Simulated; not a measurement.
This concerns the energy of the reaction as written. Reaction: 2 cell B + 1/2 H2 (gas) → cell A. A negative value means that the right-hand side lies lower.

Cell A: a slab of Mo (bcc, Im-3m) cut along (110), 15 atoms, oblique cell of 6.32 × 2.74 Å (14.1 Å²), symmetry P1, 14.3 Å thick under 16 Å of vacuum, in-plane vectors held at the crystal's; planes from bottom to top: Mo2 × 7 | H; added, foreign or displaced atoms, above the top plane: H bound to 3 Mo at 1.93–2.05 Å; spin state with PBE: run without spin, k-point mesh 9×21×1.
```
Mo14H
1.0
    6.32223     0.00000     0.00000
    1.58056     2.23525     0.00000
    0.00000     0.00000    30.40556
Mo H
14 1
Cartesian
  0.00045  -0.00267   8.08698
  3.16154  -0.00309   8.08717
  4.74184  -0.00323  10.21692
  1.58111  -0.00287  10.21741
  0.00043  -0.00278  12.46541
  3.16169  -0.00339  12.46500
  4.74285  -0.00233  14.70175
  1.58102  -0.00342  14.69993
  0.00070  -0.00349  16.93526
  3.16472  -0.00052  16.93838
  4.74445  -0.01258  19.17306
  1.57922  -0.00056  19.18631
 -0.01122  -0.00472  21.36503
  3.17219  -0.04814  21.32744
  1.57072   0.61535  22.41985
```

Cell B: a slab of Mo (bcc, Im-3m) cut along (110), 7 atoms, oblique cell of 3.16 × 2.74 Å (7.1 Å²), symmetry Cmmm, 13.2 Å thick under 16 Å of vacuum, in-plane vectors held at the crystal's; planes from bottom to top: Mo × 7; all atoms within 0.5 Å of the crystal's sites, so no reconstruction; spin state with PBE: run without spin, k-point mesh 18×21×1.
```
Mo
1.0
    3.16112     0.00000     0.00000
    1.58056     2.23525     0.00000
    0.00000     0.00000    29.41148
Mo
7
Direct
  0.00000   0.00000   0.27513
  0.50000   0.00000   0.34756
  0.00000   0.00000   0.42396
  0.50000   0.00000   0.50000
  0.00000   0.00000   0.57604
  0.50000   0.00000   0.65244
  0.00000   0.00000   0.72487
```

Reference: an isolated H2 molecule (singlet) in a box of 11 × 11 × 13 Å.

All numbers come from an electronic-structure code, plane waves with PAW, its PAW set soft_1, cutoff 420 eV, 500 eV for r2SCAN. The structures are at rest with PBE, within the held lattices; other levels are single points on them. Neutral cells; Fermi-Dirac smearing of at most 0.10 eV in the solids, energies taken to zero width. The lattices are those relaxed with PBE, so at other levels the solids can be strained, which adds to the spread. A dispersion term (D3(BJ), or D4 for r2SCAN) was computed beside these levels and is taken off wherever the name lacks it. No zero-point or thermal terms. No structure search was made; lower ones may exist. Values are for these cell sizes.

Estimate the value that r2SCAN returns for this input.

-0.79 eV, for 2 cell B + 1/2 H2 (gas) → cell A.

What do the other levels give, and how wide is the spread?


```csv
Level,value (eV),less r2SCAN
PBE,-0.72,0.07
```

The levels span 0.07 eV, from r2SCAN (-0.79) to PBE (-0.72).
